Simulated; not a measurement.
Levels about the gap of amorphous Ge20O40 (60 atoms in a cell of 1027 Å³, 3.38 g/cm³; zone centre alone, so wide bands show as single levels with stretches between that a denser mesh fills), at the geometry that PBE relaxed, where it gives 0.0 GPa on a denser mesh. The participation number counts the atoms over which a state spreads; weights are charges in smoothed Voronoi cells. The levels come from a single point, so bond lengths are those of that geometry. Method of the levels: PBE, scalar-relativistic without spin-orbit coupling. Sampling: the zone centre alone; Fermi-Dirac width 0.02 eV; no spin polarisation. At PBE the levels at the filled edge of the gap are localised (band-tail or defect states), and the nearest spread-out levels lie 2.6 eV apart at the zone centre.

It comes from a melt-quench run on a machine-learned potential (CHGNet), relaxed afterwards by DFT. O atoms were pushed apart under 1.9 Å during the dynamics, to hinder bonds among them. The hot cell started wider than the set density and was brought back towards it in steps. It is the lowest in DFT energy of 2 quenches. It is a model cell: composition and starting density were chosen by hand, and all elements were melted together. No dispersion term was used. A short ab initio anneal came between quench and relaxation. Its density started from a set value of 3.51 and ended at 3.38 g/cm³. Cooling (nominally 170 K/ps over its main leg) ran many orders faster than in experiment, which tends to leave more defects and strain. A cell of this size samples the disorder only roughly. The volume was free in the relaxation, at fixed shape. Stress components on the final sampling reach 1.1 GPa.

```csv
"E - E(highest filled), eV",filling,participation number,largest on,weight O,weight Ge
-0.98,filled,8.8,"O, 2 neighbours",0.96,0.04
-0.92,filled,9.1,"O, 2 neighbours",0.96,0.04
-0.78,filled,12.6,"O, 2 neighbours",0.95,0.05
-0.69,filled,4.2,"O, 2 neighbours",0.96,0.04
-0.58,filled,5.2,"O, 2 neighbours",0.96,0.04
-0.21,filled,2.8,"O, 2 neighbours",0.96,0.04
0.00,filled,3.2,"O, 2 neighbours",0.96,0.04
1.78,empty,41.0,"Ge, 4 neighbours",0.63,0.37
3.25,empty,31.1,"Ge, 4 neighbours",0.59,0.41
3.49,empty,28.3,"Ge, 4 neighbours",0.59,0.41
3.60,empty,20.4,"Ge, 4 neighbours",0.59,0.41
3.62,empty,31.1,"Ge, 4 neighbours",0.61,0.39
3.83,empty,31.0,"Ge, 4 neighbours",0.60,0.40
3.95,empty,34.3,"Ge, 4 neighbours",0.62,0.38
```

Most localised among these is the filled level at -0.21 eV, on a O atom, which has 2 neighbours (Ge 1.72 Å, Ge 1.90 Å).
